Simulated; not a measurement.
A geometry from early in the relaxation of CH4 on the (101) surface of alpha cristobalite (a metastable polymorph) (every outer O closed by H; a constructed slab, bottom: O), one in a cell of 44 Å², started at the site 'top O'.

Host crystal: alpha cristobalite, with a band gap (PBE, scalar-relativistic without spin-orbit coupling).

```xyz
35
Lattice="5.0830 0.0000 0.0000 0.0000 8.7310 0.0000 0.0000 0.0000 29.0000" Properties=species:S:1:pos:R:3 pbc="T T T"
O      4.2710     1.4910    10.4466
O      0.9755     3.9965    10.4583
Si     4.0535     0.7948    11.9078
O      4.2018     7.9031    11.7427
Si     1.3863     4.7029    11.8995
O      2.5419     1.0563    12.4570
O      2.6709     5.6861    11.6953
O      0.1114     5.5418    12.4230
O      5.0913     1.4276    13.0032
Si     3.8761     6.4819    12.4676
O      1.7076     3.5381    12.9959
Si     1.5151     1.9488    13.3363
O      3.4583     6.7535    14.0110
O      1.8094     1.7361    14.9178
Si     3.3283     6.5400    15.6094
O      3.5897     4.9764    15.9652
Si     1.3626     2.0182    16.4586
O      1.8220     6.9760    16.0344
O      2.5386     2.8358    17.2303
O     -0.0098     2.8777    16.4842
O      4.3594     7.5357    16.3917
Si     3.8535     3.7884    17.0657
O      1.1350     0.5730    17.1991
Si     0.7653     7.7298    17.0113
O      4.1577     4.4227    18.5372
O      0.6940     6.9751    18.4818
H      4.8433     2.2818    10.4111
H      1.7093     3.8264     9.8477
H      4.7643     5.1881    18.5838
H      1.4644     7.0538    19.0639
C      4.1577     4.4227    20.7239
H      5.1877     4.4227    20.3639
H      3.6427     5.3147    20.3639
H      3.6427     3.5307    20.3639
H      4.1577     4.4227    21.8139
```

Model: 35-atom slab, 9.2 Å thick at the start with caps and adatoms under the adsorbate (thin: gaps and levels are the slab's own), 4x3x1 mesh, Fermi-Dirac 0.01 eV, dipole correction, one frame; no symmetry held; no spin, no spin-orbit, no U.

**Question.** Which of the free atoms feel forces over three tenths of the largest in PBE with D3(BJ) dispersion, and what are they? Held atoms (counted from 1): 1, 2, 3, 4, 5, 6, 7, 8, 9, 10, 11, 12, 13, 27, 28.

**Answer.** 

```csv
atom,Fx (eV/Å),Fy,Fz
O25,0.05,0.03,-3.09
C31,-0.07,-0.08,1.98
```
